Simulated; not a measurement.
## ZnF2 under a change: pressure −2 GPa

The parent structure is ZnF$_{2}$ in the rutile structure (space group P4_2/mnm, No. 136; a = 4.801 Å, c = 3.175 Å).

One thing is altered: a negative pressure, −2 GPa.

The values are results of PBE/PAW, without spin-orbit coupling, not measurements. k-mesh 7×7×10 (Γ-centred); smearing 0.05 eV (Fermi–Dirac).

```csv
quantity,base,changed,shift
volume per atom,12.20 Å³,12.48 Å³,+0.28 Å³
density,4.69 g/cm³,4.59 g/cm³,-0.107 g/cm³
lattice parameter a,4.801 Å,4.851 Å,+0.050 Å
c/a ratio,0.661,0.656,-0.005
enthalpy H = E + PV relative to the base's energy,–,-0.15 eV/atom,–
band gap,3.52 eV,3.49 eV,-0.03 eV
gap character,"indirect, R → Γ","indirect, R → Γ",–
mean gap deformation potential ΔEg/Δln V,–,-1.4 eV,–
width of the top valence band,1.09 eV,1.02 eV,-0.07 eV
electron mass,"0.41 mₑ along c, 0.45 mₑ across (at Γ)","0.41 mₑ along c, 0.45 mₑ across (at Γ)",–
```

Final structure:

```xyz
6
Lattice="4.8509 0.0000 0.0000 0.0000 4.8509 0.0000 0.0000 0.0000 3.1823" Properties=species:S:1:pos:R:3 pbc="T T T"
Zn     0.0000     0.0000     0.0000
Zn     2.4255     2.4255     1.5912
F      1.4821     1.4821     0.0000
F      3.9075     0.9434     1.5912
F      0.9434     3.9075     1.5912
F      3.3689     3.3689     0.0000
```

Load acts through the strain it causes; cell and atoms are relaxed under it. Effective masses come from finite differences of ±0.01 Å⁻¹. Stability against distortions was not tested.
